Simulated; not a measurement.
Take Mg2Ge in the anti-fluorite structure (space group Fm-3m, No. 225) as the base.

```
CELL_PARAMETERS angstrom
      0.00000     3.14325     3.14325
      3.14325     0.00000     3.14325
      3.14325     3.14325     0.00000
ATOMIC_POSITIONS crystal
  Mg 0.25000 0.25000 0.25000
  Mg 0.75000 0.75000 0.75000
  Ge 0.00000 0.00000 0.00000
```

Cartesian axes are those of the cell as printed.

Calculations: LDA (PAW, no spin-orbit coupling).

Modification: the cell is scaled by 1.0250 in all directions, atoms relaxed at fixed cell.

**Question.** Predict the stress tensor and what it implies for the stiffness.

**Answer.** Stress of the strained cell less that of the base (GPa, compression positive):
```
  -3.56    0.00    0.00
   0.00   -3.56    0.00
   0.00    0.00   -3.56
```

Then B = −ΔP/(ΔV/V₀) with ΔV/V₀ = 0.0769 gives secant stiffness values (nonlinear terms included at this strain): B ≈ 46 GPa.

As a check, the harmonic strain energy −½ V₀ Δσ:ε is 17 meV/atom; the computed energy rise is 19 meV/atom.

Stability against distortions was not tested.
